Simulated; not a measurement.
AuIn2 (Fm-3m): resistivity and electron-phonon coupling

Given:

```yaml
crystal:
  lattice:
    - [0.00000, 3.27192, 3.27192]
    - [3.27192, 0.00000, 3.27192]
    - [3.27192, 3.27192, 0.00000]
  atoms:
    - { symbol: In, position: [0.75000, 0.75000, 0.75000] }
    - { symbol: In, position: [0.25000, 0.25000, 0.25000] }
    - { symbol: Au, position: [0.00000, 0.00000, 0.00000] }
```

Computed with PBEsol, DFPT electron-phonon coupling, linearised Boltzmann equation (plane waves, PAW, scalar-relativistic). Cell: relaxed with this functional, without spin-orbit coupling.

- resistivity at 300 K: 7.9 μΩ·cm
- resistivity at 77 K: 1.66 μΩ·cm
- electron mean free path at 300 K (weighted by the current that each state carries): 15.5 nm
- electron-phonon coupling λ: 0.39
- transport coupling λ_tr: 0.36
- logarithmic mean phonon energy: 8.0 meV
- density of states at the Fermi level: 0.52 states/(eV·spin·cell)
- Hall coefficient at 300 K: 16.5 ×10⁻¹¹ m³/C
- Tc for μ* = 0.10 (anisotropic Eliashberg): below 1 K
- Tc for μ* = 0.13 (anisotropic Eliashberg): below 1 K

A metal at this level (no band gap). Only scattering by harmonic phonons is included (no impurities, grain boundaries, electron-electron scattering or thermal expansion). Spin-orbit coupling is left out, which matters with elements this heavy. The self-energy correction of the phonons between q points moved λ by 2 %. The run warned that the eigensolver left some states short of its tolerance. Halving the electron mesh (24x24x24) moves the resistivity by up to 8 % at 300 K, the mean free path by up to 3 %, the coupling by up to 2 %. Smearing 0.20 eV; phonons on a 4x4x4 q mesh, which this run doesn't test and which matters most at low temperature. Tc comes from the anisotropic Migdal-Eliashberg equations with μ*, a chosen number, referred to 10.5 meV.

Formula and space group known from diffraction (Crystallography Open Database), not checked to be the room-temperature form: AuIn2 (Fm-3m).
